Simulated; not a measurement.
# BAs, element substitutions

Take BAs in the zinc blende structure (space group F-43m, No. 216; a = 4.784 Å) as the base.

Each row replaces one element on all its sites; cell and atoms are relaxed.

Method: r2SCAN, no spin-orbit coupling.

```tsv
case	lattice parameter a	band gap
base	4.784 Å	1.38 eV
B → Ga	5.667 Å	0.96 eV
B → Pt	5.567 Å	zero
B → Ru	5.430 Å	zero
B → In	6.109 Å	0.08 eV
```

Stability against distortions was not tested. As relaxed here, PtAs and RuAs are hypothetical phases, not in the database extracts checked. All final runs are without spin polarisation. An odd electron count without spin: PtAs and RuAs. The zero or small gap of InAs can change with the level of theory.
